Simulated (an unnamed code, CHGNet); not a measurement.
For quartz-high SiO₂ (high-temperature phase), the machine-learned potential CHGNet 0.3.0 (trained on PBE and PBE+U data) gives:

| Item | Value |
|---|---|
| lattice parameter a | 5.123 Å |
| c axis length | 5.567 Å |

Question: What does r²SCAN (unnamed code, plane waves, PAW) give for the same quantities?

Answer: 
- lattice constant a: 5.060 Å (decreases by 1.2 %)
- lattice parameter c: 5.540 Å (shrinks by 0.5 %)

Changes are worked out from the printed values.

Unless a cell is named, each level is at its own relaxed cell (CHGNet 0.3.0 14.06, r²SCAN 13.65 Å³/atom).

Caveats: symmetry holds this phase in the static calculation, where it need not be a minimum (r²SCAN). The unnamed code's density-functional and Hartree–Fock values are scalar-relativistic unless marked +SOC, with PAW data made under PBE.
